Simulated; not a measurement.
Take CdSe in the zinc blende structure (space group F-43m, No. 216; a = 6.1333 Å) as the base. Axes: x, y, z lie along the cube axes.

The values are results of DFT with r2SCAN, PAW potentials and a 500 eV plane-wave cutoff, scalar-relativistic without spin-orbit coupling, not measurements.

Small strains at fixed cell, atoms relaxed; stresses less that of the base, compression positive, in the order xx, yy, zz, yz, xz, xy:

```csv
strain tensor components (%),stress (GPa)
"0.56, 0.56, 0.56, 0.00, 0.00, 0.00","-0.83, -0.83, -0.83, 0.00, 0.00, 0.00"
"-0.59, -0.59, -0.59, 0.00, 0.00, 0.00","0.95, 0.95, 0.95, 0.00, 0.00, 0.00"
"0.00, 0.00, 0.70, 0.00, 0.00, 0.00","-0.31, -0.31, -0.44, 0.00, 0.00, 0.00"
"-0.26, -0.12, 1.90, 0.48, 0.34, -0.10","-0.62, -0.64, -1.02, -0.21, -0.15, 0.05"
```

Q: Extract the cubic elastic constants and what follows from them, and test mechanical stability.

A: With σ_ii = C11 ε_ii + C12 (tr ε − ε_ii) and σ_ij = 2 C44 ε_ij (tension positive), least squares gives C11 ≈ 64 GPa, C12 ≈ 45 GPa and C44 ≈ 22 GPa (two figures; finite strains leave small residuals). Then B = (C11 + 2 C12)/3 ≈ 51 GPa. The Born criteria for a cubic crystal are met. Phonon stability is a separate test, not made here.

Relaxations can't break the symmetry they start with, and phonon stability was not tested.
